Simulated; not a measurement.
# A constructed model of the (111) surface of fcc Rh, a layer of V in place of the third plane (bottom of the slab: a bare face, its two planes held)

These are PBE (plane waves to 420 eV, PAW) values and carry that method's errors.

Slab: 6 atoms, 11.2 Å thick at the start with caps and adatoms (thin: gaps and levels are the slab's own); k 16x16x1, smearing 0.1 eV, dipole-corrected; 2 atoms held, the rest relaxed; symmetry of the start imposed; spin-polarised, no spin-orbit, no U. The starting moment vanished. In PBE it lies 0.53 eV a 1x1 cell over the lowest computed structure of the same composition (a layer of V in place of the second plane).

The work function of the top face is 5.27 eV and the energy released by relaxation is 0.20 eV. The magnetic moment of the cell comes out as 0.00 μB. The cost comes out as roughly 6 core-minutes.
